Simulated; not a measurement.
MgSe: response to strain

The reference is MgSe in the rock salt structure (space group Fm-3m, No. 225; a = 5.450 Å). Axes: x, y, z lie along the cube axes.

Strains are applied to the cell and any free atomic positions relax; under biaxial strain the out-of-plane vector relaxes too.

Levels (PAW): PBEsol (420 eV, no spin-orbit coupling); r2SCAN (500 eV, scalar-relativistic without spin-orbit coupling); HSE06 (420 eV, no SOC).

Band gaps by level, all at the geometries relaxed with PBEsol:

| case | PBEsol | r2SCAN | HSE06 |
|---|---|---|---|
| base | 1.78 eV | 2.50 eV | 2.68 eV |
| biaxial strain +1.79 %, plane normal [110], relaxed out of plane | 1.61 eV | 2.32 eV | 2.49 eV |
| isotropic strain +5.73 % | 1.51 eV | 2.20 eV | 2.35 eV |
| uniaxial strain ε_yy = −5.68 % | 1.61 eV | 2.33 eV | 2.51 eV |
| uniaxial strain ε_yy = +5.74 % | 1.48 eV | 2.19 eV | 2.34 eV |
| uniaxial strain ε_zz = +1.47 % | 1.69 eV | 2.41 eV | 2.58 eV |

A biaxial case was relaxed in a doubled cell and then solved in the primitive one. Single points use the geometry relaxed with PBEsol. HSE06 gaps are upper bounds (no full band path). No phonon test of stability was made.
